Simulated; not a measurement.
Worked calculations on one periodic cell of amorphous Hf18O37Cu2: Hf18O37Cu2, 57 atoms, volume 734.3 Å³, made by a melt-quench on the CHGNet potential and relaxed with DFT. O atoms were pushed apart under 1.9 Å during the dynamics, to hinder bonds among them. It is a model cell: composition and starting density were chosen by hand, and all elements were melted together. These are PBE, scalar-relativistic without spin-orbit coupling (plane waves to 420 eV, PAW) values and carry that method's errors. Sampling: a 2×2×2 Γ-centred mesh; Fermi-Dirac width 0.02 eV; no spin polarisation. Its volume was held where the quench left it, its shape was free, and it stands at a mean pressure of -1.9 GPa with stress components up to 2.2 GPa; the relaxation ran on the zone centre alone. Its density went from a set 8.89 to 8.89 g/cm³. The cell is small and was quenched far faster than a real film, so it is one sample of the glass.

Four energies for an added electron at PBE on the zone centre alone (charged cells in a uniform background, spin-polarised): neutral at the neutral geometry -317315.581 eV; charged at the neutral geometry -317300.080 eV; charged and relaxed -317301.053 eV; neutral at the charged geometry -317314.958 eV.

Task: Find the two relaxation energies and their sum, the reorganisation energy.

Result: On charging: -317300.080 − (-317301.053) = 0.973 eV. On discharging: -317314.958 − (-317315.581) = 0.623 eV. The sum is 1.596 eV. The carrier's level spreads over 6 of the 57 atoms' worth, so it counts as localised, most on one Cu atom with neighbours O 1.99 Å, O 2.04 Å, O 2.10 Å, Cu 2.63 Å, Hf 3.03 Å (neutral geometry). The values are uncorrected: the image energy of a point charge in this cell, 2.84 × 14.40 / (2 × 9.0) = 2.3 eV before screening, is screened by electrons alone at the fixed geometry and by ions too after relaxing, and the carrier can be spread before it relaxes, so each term can be off by up to that value times 1/ε∞, some tenths of an eV. PBE's self-interaction favours spread-out carriers, so a hybrid can localise more.

Four energies for a hole at PBE on the zone centre alone (charged cells in a uniform background, spin-polarised): neutral at the neutral geometry -317315.581 eV; charged at the neutral geometry -317328.452 eV; charged and relaxed -317328.761 eV; neutral at the charged geometry -317315.245 eV.

Task: Find the two relaxation energies and their sum, the reorganisation energy.

Result: On charging: -317328.452 − (-317328.761) = 0.309 eV. On discharging: -317315.245 − (-317315.581) = 0.336 eV. The sum is 0.645 eV. The carrier's level spreads over 4 of the 57 atoms' worth, so it counts as localised, most on one Cu atom with neighbours O 1.99 Å, O 2.04 Å, O 2.10 Å, Cu 2.63 Å, Hf 3.03 Å (neutral geometry). The values are uncorrected: the image energy of a point charge in this cell, 2.84 × 14.40 / (2 × 9.0) = 2.3 eV before screening, is screened by electrons alone at the fixed geometry and by ions too after relaxing, and the carrier can be spread before it relaxes, so each term can be off by up to that value times 1/ε∞, some tenths of an eV. PBE's self-interaction favours spread-out carriers, so a hybrid can localise more.
